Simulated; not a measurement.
Starting structure for the (10-10) surface of wurtzite GaN in its 1x1 cell (cut with top plane Ga + N, bottom plane Ga + N), outermost plane spacing 0.93 Å in the ideal cut.

```yaml
crystal:
  lattice:
    - [3.21848, 0.00000, 0.00000]
    - [0.00000, 5.24310, 0.00000]
    - [0.00000, 0.00000, 34.00000]
  atoms:
    - { symbol: Ga, position: [0.50000, 0.99963, 0.24040] }
    - { symbol: N, position: [0.50000, 0.37637, 0.24040] }
    - { symbol: Ga, position: [0.00000, 0.49963, 0.26773] }
    - { symbol: N, position: [0.00000, 0.87637, 0.26773] }
    - { symbol: Ga, position: [0.00000, 0.99963, 0.32238] }
    - { symbol: N, position: [0.00000, 0.37637, 0.32238] }
    - { symbol: Ga, position: [0.50000, 0.49963, 0.34971] }
    - { symbol: N, position: [0.50000, 0.87637, 0.34971] }
    - { symbol: Ga, position: [0.50000, 0.99963, 0.40436] }
    - { symbol: N, position: [0.50000, 0.37637, 0.40436] }
    - { symbol: Ga, position: [0.00000, 0.49963, 0.43168] }
    - { symbol: N, position: [0.00000, 0.87637, 0.43168] }
    - { symbol: Ga, position: [0.00000, 0.99963, 0.48634] }
    - { symbol: N, position: [0.00000, 0.37637, 0.48634] }
    - { symbol: Ga, position: [0.50000, 0.49963, 0.51366] }
    - { symbol: N, position: [0.50000, 0.87637, 0.51366] }
    - { symbol: Ga, position: [0.50000, 0.99963, 0.56832] }
    - { symbol: N, position: [0.50000, 0.37637, 0.56832] }
    - { symbol: Ga, position: [0.00000, 0.49963, 0.59564] }
    - { symbol: N, position: [0.00000, 0.87637, 0.59564] }
    - { symbol: Ga, position: [0.00000, 0.99963, 0.65029] }
    - { symbol: N, position: [0.00000, 0.37637, 0.65029] }
    - { symbol: Ga, position: [0.50000, 0.49963, 0.67762] }
    - { symbol: N, position: [0.50000, 0.87637, 0.67762] }
    - { symbol: Ga, position: [0.50000, 0.99963, 0.73227] }
    - { symbol: N, position: [0.50000, 0.37637, 0.73227] }
    - { symbol: Ga, position: [0.00000, 0.49963, 0.75960] }
    - { symbol: N, position: [0.00000, 0.87637, 0.75960] }
```

These are PBE (plane waves to 420 eV, PAW) values and carry that method's errors.

Set-up: 28 atoms, Ga14N14, 17.7 Å thick at the start; mesh 8x5x1; 0.025 eV smearing; dipole correction on; all atoms relaxed; held to the start's symmetry, so lower structures may exist; no spin, no spin-orbit, no U.

**Question.** Which atoms move most when this structure relaxes, how far, and what energy is gained?

**Answer.** the energy falls by 1.06 eV. Moves over a fifth of the largest (Å, atoms counted from 1):

```tsv
atom	Δx	Δy	Δz
Ga1	0.00	0.16	0.28
Ga27	0.00	0.16	-0.28
Ga3	0.00	-0.03	-0.10
Ga25	0.00	-0.03	0.10
```

Path of the relaxation:

```csv
step,E − E_final (eV)
1,1.058
2,0.276
3,0.037
4,0.004
5,0.000
6,0.000
```
